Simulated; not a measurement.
Cs2SnI6: response to strain

The parent structure is Cs$_{2}$SnI$_{6}$ (space group Fm-3m, No. 225; a = 11.5502 Å). Axes: x, y, z lie along the cube axes.

Strains are applied to the cell and any free atomic positions relax; under biaxial strain the out-of-plane vector relaxes too.

The values are results of PBEsol (plane waves to 420 eV, PAW, without spin-orbit coupling), not measurements.

Notes on the quantities. energy relative to the base: free energy F; pressure: mean of the normal stresses, compression positive.

```csv
variant,energy relative to the base,volume per atom,pressure,space group
base,0 meV/atom,42.80 Å³,0.0 GPa,Fm-3m (No. 225)
"biaxial strain −3.75 %, plane normal [111], relaxed out of plane",(withheld),40.49 Å³,(withheld),R-3m (No. 166)
uniaxial strain ε_yy = +0.36 %,0.0 meV/atom,42.96 Å³,0.0 GPa,I4/mmm (No. 139)
uniaxial strain ε_zz = −0.80 %,+0.2 meV/atom,42.46 Å³,0.1 GPa,I4/mmm (No. 139)
tensor shear ε_xy = −3.54 %,(withheld),42.75 Å³,0.1 GPa,Immm (No. 71)
tensor shear ε_xy = −2.97 %,(withheld),42.76 Å³,0.1 GPa,Immm (No. 71)
```

Some entries are withheld; estimate them.


- biaxial strain −3.75 %, plane normal [111], relaxed out of plane, energy relative to the base: +12 meV/atom
- biaxial strain −3.75 %, plane normal [111], relaxed out of plane, pressure: 0.9 GPa
- tensor shear ε_xy = −3.54 %, energy relative to the base: +5.4 meV/atom
- tensor shear ε_xy = −2.97 %, energy relative to the base: +3.8 meV/atom

Whether these cells are dynamically stable was not tested. The final runs are not spin-polarised.

The program is a first-principles code.
